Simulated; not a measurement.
Structure of amorphous carbon (C$_{64}$) (periodic cell):

```xyz
64
Lattice="8.7939 0.0000 0.0000 0.0000 8.7939 0.0000 0.0000 0.0000 8.7939" Properties=species:S:1:pos:R:3 pbc="T T T"
C      0.4009     1.4516     6.8852
C      3.7983     3.7784     6.7324
C      4.0547     5.7277     4.4985
C      2.8717     5.0712     4.8654
C      1.1623     7.8465     8.5868
C      5.3702     1.9283     0.5984
C      5.4009     5.2866     4.8684
C      4.0999     7.2325     4.3641
C      3.3504     7.3716     8.0034
C      7.2521     0.5740     3.8977
C      4.4641     0.7628     3.4209
C      0.9396     2.5194     3.2936
C      5.7127     5.2212     6.2068
C      1.9507     2.7599     5.7589
C      7.7602     4.3301     2.0769
C      6.3609     1.4059     5.9621
C      1.6970     2.1127     7.0172
C      0.3638     4.5097     1.8468
C      8.5190     0.8889     8.0208
C      6.5325     1.1114     0.7550
C      2.3977     7.0011     0.0704
C      0.7058     1.1704     2.5514
C      3.8499     2.6771     7.6419
C      3.5250     7.7122     5.5285
C      3.3758     2.4901     1.9889
C      0.7886     5.3112     0.7568
C      3.3342     1.5354     3.1447
C      5.1852     4.7664     8.4580
C      6.8025     4.2869     1.0932
C      1.2927     3.7220     2.5446
C      2.8987     3.8126     5.6732
C      0.7128     0.2897     0.1558
C      6.8916     0.5293     1.9529
C      2.1743     5.7223     0.7454
C      1.5536     5.5934     4.7713
C      6.7069     4.5524     2.9975
C      0.3247     5.5639     4.9152
C      6.2225     1.6172     7.2877
C      3.5282     7.8133     6.7904
C      2.4726     1.7791     0.7716
C      0.3581     6.9774     7.8619
C      7.1823     1.0987     8.2657
C      6.5837     4.8385     8.6553
C      7.4553     1.1001     5.1725
C      5.6125     4.0816     1.9480
C      8.7769     1.4943     5.5672
C      4.4965     4.4242     0.9318
C      4.7936     8.2358     3.6677
C      1.3304     1.1169     1.1884
C      6.6560     5.2558     4.1861
C      3.0903     4.7663     1.2526
C      0.0146     5.7693     8.3563
C      7.1228     5.4287     6.4294
C      1.0665     2.1163     4.7352
C      4.7434     2.9045     1.5046
C      5.9237     0.3295     3.1409
C      7.7428     5.4978     5.1391
C      7.5750     5.2810     7.7651
C      5.1087     2.1381     8.0574
C      2.5790     3.7447     2.0568
C      1.8906     1.3881     3.5923
C      2.6356     2.1312     8.1188
C      4.7679     4.7591     7.1447
C      8.0919     0.5703     2.7663
```

Level of theory: PBE, scalar-relativistic without spin-orbit coupling (plane waves to 420 eV, PAW). In the spin-polarised cell the level spacing at the Fermi energy can part levels of unlike spin.

The cell was made by melting and quenching with the CHGNet potential and then relaxed with DFT. It is the lowest in DFT energy of 2 quenches. It is a model cell: composition and starting density were chosen by hand, and all elements were melted together. No dispersion term was used. A short ab initio anneal came between quench and relaxation. Its density started from a set value of 1.88 and ended at 1.88 g/cm³. Cooling (nominally 1600 K/ps over its main leg) ran many orders faster than in experiment, which tends to leave more defects and strain. One small periodic cell is one sample of the glass; other quenches scatter about these values. The volume was held where the preparation left it, at a PBE pressure of 1.8 GPa. Stress components on the final sampling reach 5.5 GPa. On a 2×2×2 Γ-centred mesh force components of up to 0.37 eV/Å stay, since the relaxation ran on one k-point at (1/4, 1/4, 1/4).

Bonds are counted up to C-C 1.76 Å.

Question: Give the coordination numbers, mean bond lengths and angles.

Answer: 
```json
{
 "Mean coordination of C": "3.03 (7 with 2, 48 with 3, 9 with 4)",
 "Mean C-C bond": "1.446 Å (spread 0.073 Å, 97 counted)",
 "Bond angle at C": "mean 116.8°, spread 19.4°"
}
```
